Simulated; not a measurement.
A thermal frame of free sheet of monolayer InSe, cell In18Se18, with vacuum along z, from MD with PBE, large-core Se at 900 K. Level of theory: PBE, large-core Se (plane waves, PAW).

```
Item                                                       Result
-----------------  ----------------------------------------------
plane-wave cutoff                                          420 eV
k-points           2x2x1 mesh shifted by half a step in the plane
Fermi-Dirac width                                        0.078 eV
spin                        not polarised; no spin-orbit coupling
```

A check of the k-sampling: on the last frame of the same run a denser mesh moved the PBE, large-core Se forces by 0.003 eV/Å rms and the free energy by 0.4 meV/atom.

```xyz
36
Lattice="12.2565 0.0000 0.0000 -6.1282 10.6144 0.0000 0.0000 0.0000 18.3734" Properties=species:S:1:pos:R:3:forces:R:3 pbc="T T T"
Se    2.0530    1.2323   12.4393   0.271   0.341  -0.611
Se    2.5718    1.1089    6.6492  -0.234   0.872  -0.289
In   -0.0768    2.2099   11.1592   0.460   0.724  -0.870
In    0.5723    2.4156    7.9536  -0.856   0.004   0.352
Se   -0.0481    4.7498   12.0491  -0.008   0.528  -0.771
Se    0.1643    4.7460    6.3849   0.223  -0.356   0.264
In   -1.8052    6.1702   10.4490  -0.390  -0.209   0.737
In   -1.8417    5.8887    7.6666  -0.324   0.359  -0.756
Se   -2.1462    8.2934   12.0099   0.245   0.605  -1.040
Se   -1.9100    8.3061    6.2830  -0.766  -0.180   0.500
In   -4.4491    9.6641   10.9852   0.922  -0.690  -0.898
In   -4.2461    9.4854    7.7050   0.966  -0.260   1.292
Se    5.9053    1.5406   11.7575   0.036  -1.227   0.601
Se    6.5844    1.6000    6.5593  -0.842  -0.738   0.365
In    3.9085    2.6156   10.5837  -0.806   0.385   1.366
In    4.5257    2.5629    7.9926  -0.234  -0.318  -1.482
Se    3.7857    5.1148   11.8146   0.527  -0.898   0.189
Se    4.1686    4.7277    6.4193   0.328  -0.013  -0.143
In    1.8839    6.0153   10.3426  -0.645   0.552   0.287
In    2.2618    6.1010    7.4525  -0.972   0.141   0.229
Se    1.6517    8.5654   11.8847   0.347  -0.662  -0.365
Se    2.0454    8.4990    6.1864   0.348  -0.266   0.339
In   -0.0855    9.5660   10.2303  -0.597   0.195   1.379
In    0.0143    9.6153    7.4789  -0.005   0.441  -0.481
Se    9.9447    1.2213   12.1672  -0.018   0.527   0.204
Se   10.2989    1.4933    6.9984   0.690  -0.401  -0.186
In    8.0132    2.5626   10.8085   0.423   0.597   0.337
In    8.3496    2.8033    8.1773   0.230  -0.295  -0.867
Se    8.0865    5.1755   11.4536   0.542  -0.547   0.779
Se    7.9676    4.7821    6.3943   1.220   0.425   0.488
In    5.8784    6.0787   10.5007  -0.165   0.012  -0.497
In    6.1557    6.0835    7.7169  -0.364  -0.039   0.105
Se    5.7755    8.2399   11.9555   0.274   0.385   0.606
Se    5.9202    8.4912    6.5666   0.578  -0.601  -1.214
In    3.8847    9.6345   10.8157  -0.597  -0.685  -0.995
In    3.9704    9.4306    7.8427  -0.808   1.293   1.045
```

```yaml
free energy on this k-sampling (the code's own zero, frozen cores included): -147183.4 eV
rms_force_component: 0.629 eV/Å
largest_force: 1.85 eV/Å on atom 36
```
